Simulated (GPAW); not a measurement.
Input and output of a self-consistent single point for GaN (P6_3mc, 4 atoms in the cell) (GPAW).

Method: PBE, GPAW PAW datasets PBE (gpaw-data 1.0.1) (plane waves; GPAW). The Ga dataset has 3 valence electrons: the 3d shell is frozen in the core, which affects the stress and the equilibrium volume.

The change in words: lattice scaled by 0.98. Reference geometry:
```
GaN
1.0
    3.13759     0.00000     0.00000
   -1.56879     2.71723     0.00000
    0.00000     0.00000     5.10876
Ga N
2 2
Direct
  0.66667   0.33333   0.49908
  0.33333   0.66667   0.99908
  0.66667   0.33333   0.87592
  0.33333   0.66667   0.37592
```

Reference input (self-consistent single point, DFT PBE, plane waves, GPAW PAW datasets PBE (gpaw-data 1.0.1)): mode = pw; ecut = 950 eV; xc = PBE; kpts = 6 6 4; mesh shift (steps) = 0 0 0; occupations.name = fermi-dirac; occupations.width = 0.05 eV; nbands = -8; convergence.density = 1e-05 e/electron; convergence.bands = -6; symmetry.symmorphic = false; symmetry.tolerance = 0.0005. This run's input differs from it in these lines:

```diff
@@ -5,5 +5,5 @@
 atoms = Atoms(['Ga', 'Ga', 'N', 'N'],
-              cell=[[3.137588, 0.000000, 0.000000],
-                    [-1.568794, 2.717231, 0.000000],
-                    [0.000000, 0.000000, 5.108763]],
+              cell=[[3.074836, 0.000000, 0.000000],
+                    [-1.537418, 2.662886, 0.000000],
+                    [0.000000, 0.000000, 5.006588]],
               scaled_positions=[[0.666667, 0.333333, 0.499080],
```

The program printed (abridged):

```
     iter     time        total  log10-change:
                         energy   eigst   dens
iter:   1 --:--:--   -27.378705   +0.37
iter:   2 --:--:--   -26.353338   -0.96  -0.55
iter:   3 --:--:--   -23.381344   -0.35  -0.61
iter:   4 --:--:--   -23.371210   -1.78  -1.10
iter:   5 --:--:--   -23.389454   -1.98  -1.20
iter:   6 --:--:--   -23.367985   -2.91  -1.81
iter:   7 --:--:--   -23.365570   -3.39  -2.18
iter:   8 --:--:--   -23.364002c  -3.52  -2.31
iter:   9 --:--:--   -23.364006c  -5.14  -3.55
iter:  10 --:--:--   -23.364007c  -6.51  -3.69
iter:  11 --:--:--   -23.364013c  -5.43  -3.72
iter:  12 --:--:--   -23.364007c  -6.43  -3.57
iter:  13 --:--:--   -23.364006c  -6.55  -4.00
iter:  14 --:--:--   -23.364006c  -8.52c -4.56
iter:  15 --:--:--   -23.364006c  -8.94c -4.60
iter:  16 --:--:--   -23.364006c  -8.44c -4.65
iter:  17 --:--:--   -23.364006c  -8.48c -4.66
iter:  18 --:--:--   -23.364006c  -7.76c -4.72
iter:  19 --:--:--   -23.364006c  -7.87c -4.53
iter:  20 --:--:--   -23.364006c  -9.34c -5.50c
Converged after 20 iterations.

Dipole moment: (-0.000000, 0.000000, 1.588815) |e|*Ang

Energy contributions relative to reference atoms: (reference = -108732.786066)

Kinetic:       +109.973148
Potential:      -94.885212
External:        +0.000000
XC:             -38.851083
Entropy (-ST):   -0.000000
Local:           +0.399141
SIC:             +0.000000
--------------------------
Free energy:    -23.364006
Extrapolated:   -23.364006

Showing only first 2 kpts
 Kpt  Band  Eigenvalues  Occupancy
  0     6      7.80839    2.00000
  0     7      7.80841    2.00000
  0     8     10.58744    0.00000
  0     9     12.93273    0.00000

  1     6      7.62846    2.00000
  1     7      7.62848    2.00000
  1     8     11.71883    0.00000
  1     9     13.03418    0.00000

Fermi level: 8.99031

Gap: 2.779 eV
Transition (v -> c):
   [... lines left out ...]
Energy (eV): -23.364006

Forces in eV/Ang:
  0 Ga    0.00000    0.00000    0.03718
  1 Ga    0.00000    0.00000    0.03718
  2 N     0.00000    0.00000   -0.03776
  3 N     0.00000   -0.00000   -0.03776

Stress tensor:
    -0.294384     0.000000     0.000000
     0.000000    -0.294384    -0.000000
     0.000000    -0.000000    -0.287136
Stress (GPa, Voigt): [-47.1654 -47.1654 -46.0042  -0.       0.       0.    ]
```

The run converged in 20 iterations. GPAW prints stress with tension positive. Against the reference run the free energy rises by 144 meV/atom, the largest force goes from 0.023 to 0.038 eV/Å and the gap on the mesh goes from 2.357 to 2.779 eV.

The starting cell comes from a database of computed structures (which also holds hypothetical and non-ambient phases and stackings), without a prior relaxation at this level. Its lattice was rescaled by a random factor within 2.5 % of one. For this run, on top of that: lattice scaled by 0.98.

Cost on one core of a shared machine: roughly 50 s.
